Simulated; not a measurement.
## CsSrF3: pressure series

The parent structure is CsSrF$_{3}$ in the cubic perovskite structure (space group Pm-3m, No. 221; a = 4.765 Å; a cell from a computed database, its experimental status unchecked).

Cell and atoms are relaxed at each pressure.

Calculations: plane-wave PAW DFT at the r2SCAN level (unnamed code 500 eV), no spin-orbit coupling, earlier PAW set.

Two rows of this table had their results exchanged by mistake.

```json
[
 {"pressure": "pressure −2 GPa", "volume per atom (Å³)": "22.75", "shortest distance (Å)": "2.423", "band gap": "6.93 eV"},
 {"pressure": "pressure −1 GPa", "volume per atom (Å³)": "22.16", "shortest distance (Å)": "2.401", "band gap": "7.07 eV"},
 {"pressure": "pressure 0.3 GPa", "volume per atom (Å³)": "21.49", "shortest distance (Å)": "2.377", "band gap": "7.20 eV"},
 {"pressure": "pressure 0.7 GPa", "volume per atom (Å³)": "21.31", "shortest distance (Å)": "2.370", "band gap": "7.23 eV"},
 {"pressure": "pressure 1.5 GPa", "volume per atom (Å³)": "20.97", "shortest distance (Å)": "2.358", "band gap": "7.30 eV"},
 {"pressure": "pressure 3 GPa", "volume per atom (Å³)": "20.41", "shortest distance (Å)": "2.336", "band gap": "7.40 eV"},
 {"pressure": "pressure 5 GPa", "volume per atom (Å³)": "18.54", "shortest distance (Å)": "2.263", "band gap": "7.76 eV"},
 {"pressure": "pressure 7.5 GPa", "volume per atom (Å³)": "19.10", "shortest distance (Å)": "2.285", "band gap": "7.65 eV"},
 {"pressure": "pressure 10 GPa", "volume per atom (Å³)": "19.77", "shortest distance (Å)": "2.312", "band gap": "7.52 eV"}
]
```

Question: Which two?

Answer: The rows for pressure 5 GPa and pressure 10 GPa: the volume has to fall steadily with pressure, so 19.77 Å³ belongs to pressure 5 GPa and 18.54 Å³ to pressure 10 GPa.

Load acts through the strain it causes; cell and atoms are relaxed under it. Whether these cells are dynamically stable was not tested. No other phases were tried under pressure. Many cubic perovskites are stable only at high temperature; tilts and polar distortions were not tested.
